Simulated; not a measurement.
We consider A15 V3Si (cubic form, which distorts at low temperature), described by r²SCAN-D4 (PAW).

Numerical settings: plane-wave cutoff 560 eV, 12×12×12 k mesh, Fermi–Dirac smearing 0.05 eV, no spin polarisation, scalar-relativistic PAW data made under PBE.

Pressure at four volumes; x = ln(V/12.702 Å³). One pressure is withheld.

| V (Å³/atom) | x | P (GPa) |
|---|---|---|
| 11.940 | -0.0619 | 14.53 |
| 12.702 | 0.0000 | 0.01 |
| 13.210 | 0.0392 | -7.54 |
| 13.464 | 0.0583 | ? |

Q: Pass a parabola P(x) through the three rows shown, estimate the bulk modulus and its pressure derivative near zero pressure, and predict the withheld pressure.

A: Slopes between the rows: (0.01 − (14.53))/(0.0000 − (-0.0619)) = -234.57 and (-7.54 − (0.01))/(0.0392 − (0.0000)) = -192.60 GPa. Their difference over the span 0.1011 is c = 41.97/0.1011 = 415.1 GPa, so P(x) = 14.53 + (-234.57)(x − (-0.0619)) + 415.1 (x − (-0.0619))(x − (0.0000)). At the middle row B = −dP/dx = −[-234.57 + 415.1 × 0.0619] = 208.9 GPa, and B′ = dB/dP = 2c/B = 4.0. At x = 0.0583 the parabola gives -10.76 GPa; the run gives -10.79 GPa. The Birch–Murnaghan fit to the energies at all volumes has B0 = 208 GPa and B′ = 3.9.

Measured, for comparison: bulk modulus 171 GPa (300 K, not corrected to a static lattice, our sources range from 171 to 176; as tabulated in Lu and Klein (1997), arXiv:cond-mat/9704251). Computed (rounded) less measured: bulk modulus +22 % (+18 % to +22 % over the range).

Note: symmetry holds this phase in the static calculation, where it need not be a minimum.

The program is a quantum-chemistry and plane-wave code.
